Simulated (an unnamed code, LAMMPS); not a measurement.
Crystalline Al, 864 atoms, one frame of classical dynamics at 600 K, cell scaled from the potential's lattice parameter to the PBE one and held

Cell 24.25 × 24.25 × 24.25 Å, Al864, 864 atoms. Prepared with Mendelev's EAM (Al_mm.eam.fs) run with LAMMPS: 30 ps at 600 K at fixed volume, last frame. 

The numbers are results of PBE, support functions at accuracy medium on the grid of 420 eV (PAW; the unnamed code), not measurements.

Basis: localised support functions (accuracy medium) on a full density matrix. k-points: zone centre alone; occupations: Fermi-Dirac, 0.10 eV; spin polarisation not allowed. Spin-orbit coupling is left out.

```yaml
energy of this one frame (with the electrons' smearing term) over the static perfect crystal, per atom: 86 meV/atom
coordination (neighbours within 3.150 Å): 0.1 % 8-fold, 1.4 % 9-fold, 9.6 % 10-fold, 30.3 % 11-fold, 58.6 % 12-fold
Al-Al bonds, mean ± spread: 2.852 ± 0.141 Å
pressure (static part): 2.89 GPa
cost_of_the_final_run: around 100 core-minutes (rough), 12 SCF iterations, 16 GiB
```
